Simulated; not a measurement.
**Response to strain in MgS**

Consider MgS in the rock salt structure (space group Fm-3m, No. 225).

```xyz
2
Lattice="0.0000 2.6148 2.6148 2.6148 0.0000 2.6148 2.6148 2.6148 0.0000" Properties=species:S:1:pos:R:3 pbc="T T T"
Mg     0.0000     0.0000     0.0000
S      2.6148     2.6148     2.6148
```

Cartesian axes are those of the cell as printed.

Strains are applied to the cell and any free atomic positions relax; under biaxial strain the out-of-plane vector relaxes too.

Method: PBE (plane waves to 420 eV, PAW, no SOC).

| biaxial strain, plane normal [001], relaxed out of plane (%) | out-of-plane strain (%) |
|---|---|
| -3 | 1.92 |
| -2.5 | 1.58 |
| -2 | 1.25 |
| -1.5 | 0.93 |
| -1 | 0.62 |
| -0.5 | ? |
| 0 | 0.00 |

Task: Fit ε⊥ = −νε + γε² (strains in %) to the rows shown and predict the withheld row.

Result: Least squares on the printed values gives ν = 0.60 (the biaxial Poisson response) and γ = 0.012 (largest residual 0.01 %); this predicts 0.30 %, and the run gives 0.31 %, in agreement.

Whether these cells are dynamically stable was not tested.

The program is a code for electronic structure.
